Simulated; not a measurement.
Unnamed-code run on ZrCu (P1, 2 atoms in the cell): self-consistent single point

Method: PBEsol, PAW files made with PBE (plane waves; the unnamed code).

Input as run:

Unnamed-code input:
```yaml
# ZrCu
crystal:
  lattice:
    - [3.25266000, 0.00000000, 0.00000000]
    - [0.00000000, 3.25266000, 0.00000000]
    - [0.00000000, 0.00000000, 3.25266000]
  atoms:
    - { symbol: Zr, position: [0.49598600, 0.49498300, 0.51382300] }
    - { symbol: Cu, position: [0.00401400, 0.00501700, -0.01382300] }
kpoints:
  mp_grid:
    grid: [7, 7, 7]
hamiltonian:
  xc: pbesol
  pseudopotentials:
    paw: { folder: ./paw }
    kind: paw
scf:
  occupations:
    method: fermi_dirac
    width: 0.136
output:
  forces: true
  eigenvalues: true
  stress: true
```

Output (repeated stretches shortened):

```
WARN basis.ecutwfc = 420 eV, the default
Pseudopotentials: kind: paw
Pseudopotential: Zr, paw, valence charge 12
Pseudopotential: Cu, paw, valence charge 19
Crystal: 2 atoms, lattice volume = 34.412 Å³
Basis set: ecut = 420 eV, 691 PW (Γ), exchange–correlation on 48×48×48 points (8 copies of the dense FFT grid, shifted against one another)
Bands: 20, of which v1, the nominal top of the filled ones, is band 16 counted from 1 (15 counted from 0)
Symmetry: 1 space group operations
Space group: P1 (ITA 1), of the structure as read, at distance tolerance 3.3e-5 Å
k-points: 172 of 343 (time reversal used)
PAW frozen core: Zr, regenerated for the run's functional, and the local potential with it
PAW frozen core: Cu, regenerated for the run's functional, and the local potential with it
Initial density: superposition of atomic densities (chi_scale 0.1, normalization cell, long waves kept (reshape's long-wave potential 0.00 eV rms))
Initial wavefunctions: pseudopotential atomic-orbital guess
Eigensolver: davidson
Functional: x = pbesol(κ = 0.804, μ = 0.12345679012345678), c = pbesol(β = 0.046)
SCF iter   1: F=—  HF=-10729.664712 eV  |F-HF|=—  |Δ(HF+E_count)|=         —  Δρ=9.31e-1  dr2=2.46e2  ethr=3.10e-3  ⟨swp⟩=4.2  Hψ=13022  notcnv=0
all-band conjugate gradients solve this SCF's bands
preconditioner: auto → none
SCF iter   2: F=—  HF=-10721.308474 eV  |F-HF|=—  |Δ(HF+E_count)|=    8.36e0  Δρ=4.68e-1  dr2=6.77e1  ethr=3.10e-3  ⟨swp⟩=2.0  Hψ=8256  notcnv=0
SCF iter   3: F=—  HF=-10718.223070 eV  |F-HF|=—  |Δ(HF+E_count)|=    3.09e0  Δρ=1.40e-1  dr2=5.76e0  ethr=3.10e-3  ⟨swp⟩=2.1  Hψ=6715  notcnv=0
SCF iter   4: F=—  HF=-10717.863214 eV  |F-HF|=—  |Δ(HF+E_count)|=   3.60e-1  Δρ=6.17e-2  dr2=1.31e0  ethr=3.10e-3  ⟨swp⟩=1.9  Hψ=5184  notcnv=0
SCF iter   5: F=—  HF=-10717.711360 eV  |F-HF|=—  |Δ(HF+E_count)|=   1.52e-1  Δρ=1.57e-2  dr2=5.14e-2  ethr=3.10e-3  ⟨swp⟩=2.1  Hψ=4316  notcnv=0
SCF iter   6: F=—  HF=-10717.712188 eV  |F-HF|=—  |Δ(HF+E_count)|=   8.28e-4  Δρ=9.67e-3  dr2=3.24e-2  ethr=1.66e-4  ⟨swp⟩=1.8  Hψ=5711  notcnv=0
SCF iter   7: F=—  HF=-10717.707918 eV  |F-HF|=—  |Δ(HF+E_count)|=   4.27e-3  Δρ=1.99e-3  dr2=1.03e-3  ethr=1.04e-4  ⟨swp⟩=1.4  Hψ=3520  notcnv=0
SCF iter   8: F=—  HF=-10717.707834 eV  |F-HF|=—  |Δ(HF+E_count)|=   8.39e-5  Δρ=9.51e-4  dr2=2.69e-4  ethr=3.32e-6  ⟨swp⟩=1.7  Hψ=3896  notcnv=0
SCF iter   9: F=—  HF=-10717.707804 eV  |F-HF|=—  |Δ(HF+E_count)|=   2.99e-5  Δρ=2.53e-4  dr2=1.88e-5  ethr=8.69e-7  ⟨swp⟩=1.0  Hψ=3440  notcnv=0
SCF iter  10: F=—  HF=-10717.707801 eV  |F-HF|=—  |Δ(HF+E_count)|=   3.73e-6  Δρ=1.25e-4  dr2=4.82e-6  ethr=6.08e-8  ⟨swp⟩=1.1  Hψ=3454  notcnv=0
SCF iter  11: F=-10717.707800 eV  HF=-10717.707800 eV  |F-HF|=4.60e-9  |Δ(HF+E_count)|=   5.62e-7  Δρ=4.19e-6  dr2=4.73e-9  ethr=3.23e-10  ⟨swp⟩=3.5  Hψ=13820  notcnv=0
SCF 1 converged in 11 iterations: F = -10717.707800 eV  dr2 = 4.73e-9
SCF converged after 11 iterations
Free energy (F): -10717.707800 eV
Harris-Foulkes:  -10717.707800 eV  (|F-HF|=4.60e-9)
Internal energy: -10717.556965 eV  (E = F + TS)
E sigma→0 (E₀):  -10717.632382 eV
Entropy (-TS):   -0.150835 eV (-75.418 meV/atom)
Fermi energy:    14.956932 eV
--- Per-component energies (eV) ---
  E_band       = -483.895817
  E_kinetic    = 579.511366
  E_local      = -5822.673411  (includes V_loc(G=0)·N_el)
  E_nonlocal   = 963.985729
  E_hartree    = 2450.207507
  E_xc         = -222.674076
  E_vxc        = -271.838212  (∫ρ·V_xc dr)
  E_paw        = -4687.197639  (= ΣΔE_a)
  E_vpaw       = -833.302024  (= ΣTr[D̂ρ^β])
  E_aug_tail   = 0.000806  (compensation charges beyond the density's cutoff)
  E_ewald      = -3979.089172
  E_core_change = 0.371924  (= ΣΔE_core)
  E_smearing   = -0.150835  (= −TS)
  E_closure    = 0.000000  (closes the sum)
  Σ components = -10717.707800   (vs F -10717.707800, Δ=0.00e0)
--- Forces (eV/Å), atoms counted from 1 ---
  atom   1  Zr     0.08362313     0.10440860    -0.28236836
  atom   2  Cu    -0.08362079    -0.10440528     0.28237402
  max |Σ_I F_I| component: 5.66e-6 eV/Å
--- Stress (GPa, compression-positive) ---
       -2.297157       0.043312      -0.116219
        0.043312      -2.301858      -0.145048
       -0.116219      -0.145047      -2.382970
  P = ⅓ Tr σ = -2.3273 GPa (-23.273 kbar)
  The stress holds the Pulay correction. Without it, at fixed plane waves, as pw.x and ABINIT print it: P = -2.3614 GPa
--- Band table (eV; the first three rows and the last of 172) ---
  k-point 0: bands = ["-97.6762", "-55.1879", "-55.1865", "-55.1812", "-33.7384", "-11.5856", "-11.5844", "-11.5808", "7.7180", "10.8174", "10.8385", "11.9184", "11.9344", "11.9345", "14.8487", "14.8817", "18.9500", "18.9507", "18.9628", "21.8511"]
  k-point 1: bands = ["-97.6761", "-55.1879", "-55.1865", "-55.1816", "-33.7306", "-11.6765", "-11.5774", "-11.5767", "8.0925", "10.9259", "10.9833", "11.9181", "11.9221", "11.9471", "14.8032", "14.9071", "18.0330", "18.0346", "18.9405", "20.8196"]
  k-point 2: bands = ["-97.6761", "-55.1880", "-55.1864", "-55.1825", "-33.7130", "-11.8844", "-11.5601", "-11.5593", "9.1154", "11.1971", "11.2766", "11.8970", "11.8988", "12.0023", "14.5449", "14.5986", "16.8134", "16.8170", "18.8893", "19.8684"]
  k-point 171: bands = ["-97.6760", "-55.1897", "-55.1872", "-55.1815", "-33.6840", "-12.0230", "-11.6258", "-11.6211", "10.6877", "11.3748", "11.5013", "11.7566", "11.8686", "12.1827", "13.3639", "15.0512", "15.5512", "17.1322", "18.2042", "20.7019"]
```

The run converged in 11 iterations.

The starting cell comes from a database of computed structures (which also holds hypothetical and non-ambient phases and stackings), without a prior relaxation at this level. Its atoms were displaced at random from the sites of space group no. 221. Spin polarisation is off. The unnamed code's pressure includes its estimate of the finite-basis (Pulay) stress.
